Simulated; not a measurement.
zinc blende ZnSe, (110) cell, strained to AlP (held in plane at the lattice of AlP): strain -3.91 and -3.93 % in plane, +3.20 % along the normal after relaxing.

```
CELL_PARAMETERS angstrom
      3.89517     0.00000     0.00000
      0.00000     5.50745     0.00000
      0.00000     0.00000     4.18361
ATOMIC_POSITIONS crystal
  Zn 0.00000 0.99319 0.00000
  Se 0.50000 0.25681 0.00000
  Zn 0.50000 0.49319 0.50000
  Se 0.00000 0.75681 0.50000
```

Methods: PBE (plane waves to 420 eV, PAW); r2SCAN (plane waves to 500 eV, PAW); PBE with spin-orbit coupling (plane waves to 420 eV, PAW); HSE06 (plane waves to 420 eV, PAW); HSE06 with spin-orbit coupling (plane waves to 420 eV, PAW). Geometries and values that name no level are of the first. Values not marked SOC have no spin–orbit coupling; PBE gaps are too small against experiment. Its k-point mesh 8×6×8, Fermi–Dirac width 0.01 eV. HSE06 ran on meshes of its own (5×4×5, 4×3×4); its edges and gaps are taken over the mesh and over extra points off it, mostly where PBE has its edges.

All levels ran on one geometry.

```json
[
 {"level": "PBE", "mesh": "8×6×8", "gap (eV)": "1.12", "valence edge over the mean potential (eV)": "1.95", "conduction edge (eV)": "3.07"},
 {"level": "r2SCAN", "mesh": "8×6×8", "gap (eV)": "1.68", "valence edge over the mean potential (eV)": "1.65", "conduction edge (eV)": "3.32"},
 {"level": "HSE06", "mesh": "5×4×5", "gap (eV)": "2.22", "valence edge over the mean potential (eV)": "1.32", "conduction edge (eV)": "3.54"},
 {"level": "PBE+SOC", "mesh": "8×6×8", "gap (eV)": "1.03", "valence edge over the mean potential (eV)": "2.04", "conduction edge (eV)": "3.07"},
 {"level": "HSE06+SOC", "mesh": "4×3×4", "gap (eV)": "2.13", "valence edge over the mean potential (eV)": "1.42", "conduction edge (eV)": "3.55"}
]
```
